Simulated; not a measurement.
Structure of amorphous Si16O24C12H32 (periodic cell): The frame is taken from the quench, at a set temperature of 300 K (mean kinetic temperature of the stretch 361 K), run with the CHGNet potential and a short-range wall. O atoms were pushed apart under 1.9 Å during the dynamics, to hinder bonds among them. The volume is set by the preparation, not predicted. It is a model cell: composition and starting density were chosen by hand, and all elements were melted together. Levels lie close to the Fermi energy in this frame, and no moments were tried. The stretch lasted under a few ps.

```yaml
crystal:
  lattice:
    - [10.74911, 0.00000, 0.00000]
    - [0.00000, 10.74911, 0.00000]
    - [0.00000, 0.00000, 10.74911]
  atoms:
    - { symbol: Si, position: [0.14064, 0.17732, 0.19896] }
    - { symbol: Si, position: [0.54433, 0.82657, 0.47973] }
    - { symbol: Si, position: [0.80936, 0.10927, 0.05065] }
    - { symbol: Si, position: [0.67180, 0.98891, 0.25223] }
    - { symbol: Si, position: [0.92410, 0.92173, 0.56776] }
    - { symbol: Si, position: [0.70867, 0.90419, 0.98875] }
    - { symbol: Si, position: [0.97582, 0.07380, 0.80761] }
    - { symbol: Si, position: [0.10447, 0.70114, 0.53504] }
    - { symbol: Si, position: [0.39079, 0.20764, 0.20701] }
    - { symbol: Si, position: [0.91350, 0.36514, 0.11762] }
    - { symbol: Si, position: [0.75372, 0.79935, 0.52098] }
    - { symbol: Si, position: [0.22337, 0.56193, 0.02835] }
    - { symbol: Si, position: [0.33333, 0.15711, 0.00305] }
    - { symbol: Si, position: [0.87971, 0.72656, 0.36003] }
    - { symbol: Si, position: [0.03589, 0.94571, 0.32904] }
    - { symbol: Si, position: [0.47069, 0.03351, 0.47252] }
    - { symbol: O, position: [0.62588, 0.80636, 0.92373] }
    - { symbol: O, position: [0.90087, 0.02969, 0.68340] }
    - { symbol: O, position: [0.24557, 0.72084, 0.48901] }
    - { symbol: O, position: [0.93400, 0.84720, 0.27157] }
    - { symbol: O, position: [0.28114, 0.20512, 0.85204] }
    - { symbol: O, position: [0.00027, 0.29707, 0.34536] }
    - { symbol: O, position: [0.09336, 0.57818, 0.62357] }
    - { symbol: O, position: [0.11224, 0.67326, 0.00784] }
    - { symbol: O, position: [0.69050, 0.05574, 0.96670] }
    - { symbol: O, position: [0.39076, 0.01355, 0.98669] }
    - { symbol: O, position: [0.47332, 0.69793, 0.23850] }
    - { symbol: O, position: [0.95737, 0.42885, 0.96795] }
    - { symbol: O, position: [0.94646, 0.22569, 0.81497] }
    - { symbol: O, position: [0.06036, 0.04648, 0.22265] }
    - { symbol: O, position: [0.30652, 0.96350, 0.64696] }
    - { symbol: O, position: [0.01092, 0.66672, 0.42051] }
    - { symbol: O, position: [0.04611, 0.83145, 0.60198] }
    - { symbol: O, position: [0.16232, 0.43200, 0.95376] }
    - { symbol: O, position: [0.77567, 0.10816, 0.19903] }
    - { symbol: O, position: [0.97754, 0.01879, 0.45391] }
    - { symbol: O, position: [0.18787, 0.15637, 0.05856] }
    - { symbol: O, position: [0.69323, 0.88722, 0.13731] }
    - { symbol: O, position: [0.22968, 0.55047, 0.18775] }
    - { symbol: O, position: [0.12756, 0.08958, 0.77683] }
    - { symbol: C, position: [0.30312, 0.02746, 0.53160] }
    - { symbol: C, position: [0.06232, 0.28303, 0.83495] }
    - { symbol: C, position: [0.68506, 0.44053, 0.20208] }
    - { symbol: C, position: [0.05454, 0.32505, 0.22657] }
    - { symbol: C, position: [0.44009, 0.45630, 0.54865] }
    - { symbol: C, position: [0.19604, 0.56810, 0.69614] }
    - { symbol: C, position: [0.51230, 0.73982, 0.33180] }
    - { symbol: C, position: [0.05558, 0.38453, 0.91641] }
    - { symbol: C, position: [0.94115, 0.01327, 0.96707] }
    - { symbol: C, position: [0.81943, 0.48841, 0.18910] }
    - { symbol: C, position: [0.16727, 0.20057, 0.81483] }
    - { symbol: C, position: [0.87597, 0.88361, 0.95346] }
    - { symbol: H, position: [0.50768, 0.51514, 0.59987] }
    - { symbol: H, position: [0.27485, 0.75528, 0.41015] }
    - { symbol: H, position: [0.02826, 0.01212, 0.01814] }
    - { symbol: H, position: [0.46010, 0.76703, 0.57807] }
    - { symbol: H, position: [0.39807, 0.38430, 0.61240] }
    - { symbol: H, position: [0.25645, 0.18465, 0.28721] }
    - { symbol: H, position: [0.53078, 0.14038, 0.53902] }
    - { symbol: H, position: [0.31660, 0.57613, 0.20875] }
    - { symbol: H, position: [0.45011, 0.14573, 0.33754] }
    - { symbol: H, position: [0.09786, 0.41447, 0.25369] }
    - { symbol: H, position: [0.64072, 0.43660, 0.29002] }
    - { symbol: H, position: [0.18801, 0.48553, 0.75482] }
    - { symbol: H, position: [0.86964, 0.50928, 0.27823] }
    - { symbol: H, position: [0.67677, 0.34484, 0.16953] }
    - { symbol: H, position: [0.87582, 0.85184, 0.85295] }
    - { symbol: H, position: [0.22347, 0.65582, 0.74677] }
    - { symbol: H, position: [0.07324, 0.67410, 0.92729] }
    - { symbol: H, position: [0.34724, 0.59069, 0.99351] }
    - { symbol: H, position: [0.29164, 0.02713, 0.70937] }
    - { symbol: H, position: [0.36258, 0.95694, 0.04480] }
    - { symbol: H, position: [0.62607, 0.50950, 0.15155] }
    - { symbol: H, position: [0.81260, 0.57408, 0.13040] }
    - { symbol: H, position: [0.25733, 0.12168, 0.54182] }
    - { symbol: H, position: [0.40144, 0.34383, 0.21659] }
    - { symbol: H, position: [0.25944, 0.97354, 0.45895] }
    - { symbol: H, position: [0.36906, 0.52163, 0.51859] }
    - { symbol: H, position: [0.82527, 0.25598, 0.04800] }
    - { symbol: H, position: [0.02400, 0.22203, 0.38931] }
    - { symbol: H, position: [0.56161, 0.81531, 0.86295] }
    - { symbol: H, position: [0.55046, 0.04237, 0.22344] }
    - { symbol: H, position: [0.92630, 0.80788, 0.00945] }
    - { symbol: H, position: [0.47862, 0.41744, 0.45931] }
```

Computed with PBE, scalar-relativistic without spin-orbit coupling (plane waves to 420 eV, PAW). Sampling: the zone centre alone; Fermi-Dirac width 0.02 eV; no spin polarisation. One k-point is coarse where levels lie close to the Fermi energy, as here: forces can move by some tenths of an eV/Å on a denser mesh.

### Question
What static pressure (without the ions' kinetic part) does the frame have on this sampling and cutoff?

### Answer
1.74 GPa

### Question
What forces act on the atoms?

### Answer

```tsv
atom	Fx	Fy	Fz
Si1	-0.89	-0.60	0.02
Si2	-0.13	0.55	0.37
Si3	0.28	-0.32	-0.66
Si4	1.25	-0.18	0.15
Si5	0.17	1.97	0.41
Si6	1.40	0.70	1.05
Si7	-1.70	0.44	-0.39
Si8	-1.64	1.88	-1.40
Si9	2.06	-0.68	-0.39
Si10	1.00	1.35	-0.71
Si11	0.49	-0.65	0.53
Si12	-3.67	0.26	1.41
Si13	0.55	0.05	0.02
Si14	0.02	0.16	-0.67
Si15	0.94	-1.06	1.48
Si16	-0.04	1.35	-0.42
O17	-1.77	-1.99	-1.49
O18	0.56	-1.55	0.15
O19	0.94	-0.23	-0.01
O20	-0.48	-1.09	0.17
O21	1.12	0.84	-0.68
O22	-1.57	0.72	1.06
O23	0.11	0.07	-0.05
O24	1.52	-0.88	0.52
O25	-0.06	0.51	-0.17
O26	0.34	1.82	-2.29
O27	0.09	-0.19	0.14
O28	-1.88	-0.26	1.49
O29	0.86	0.93	-0.40
O30	0.72	2.93	-1.29
O31	-0.01	-0.21	0.28
O32	-0.58	-0.04	-0.40
O33	-0.13	-0.88	0.11
O34	2.65	1.23	1.11
O35	-0.41	-0.74	0.43
O36	-0.38	-0.62	0.26
O37	-0.44	-0.29	-0.50
O38	-0.41	-0.57	0.93
O39	1.13	0.27	-1.78
O40	0.54	-0.99	-0.29
C41	0.72	1.14	0.09
C42	-0.58	-0.01	0.92
C43	-0.53	0.84	-0.92
C44	-0.48	-0.70	0.55
C45	0.12	-0.25	-0.18
C46	-0.15	0.21	1.98
C47	0.04	0.83	0.17
C48	1.95	-0.71	-0.94
C49	-0.77	-0.15	-0.36
C50	-0.40	0.44	0.38
C51	-1.39	0.72	0.87
C52	1.06	-1.43	-0.43
H53	0.03	-0.56	-0.25
H54	-0.80	0.01	0.39
H55	0.10	-0.19	0.15
H56	0.36	-0.20	-0.46
H57	0.52	0.60	-0.77
H58	-0.60	-0.08	0.29
H59	0.54	-0.43	0.47
H60	-0.97	-0.38	0.06
H61	0.02	-0.88	0.62
H62	0.63	-0.10	-1.28
H63	0.11	0.18	1.67
H64	0.56	-0.07	-0.28
H65	-0.42	0.09	-0.32
H66	-0.39	-0.03	-0.51
H67	0.21	0.14	0.72
H68	0.19	-0.56	-0.52
H69	-0.14	-0.03	-0.46
H70	1.05	0.01	-0.81
H71	0.04	-0.32	0.17
H72	-0.78	-1.84	1.76
H73	0.08	-0.94	-0.16
H74	0.68	-0.50	0.35
H75	0.35	-0.77	-0.39
H76	-0.03	0.66	0.31
H77	-1.10	-0.41	-0.13
H78	-0.52	0.08	0.11
H79	0.14	0.02	-0.22
H80	0.09	-0.62	-0.20
H81	-0.29	0.15	-0.30
H82	-1.00	1.01	-0.74
H83	-0.84	1.05	-0.58
H84	0.02	0.00	1.04
```
(forces in eV/Å)
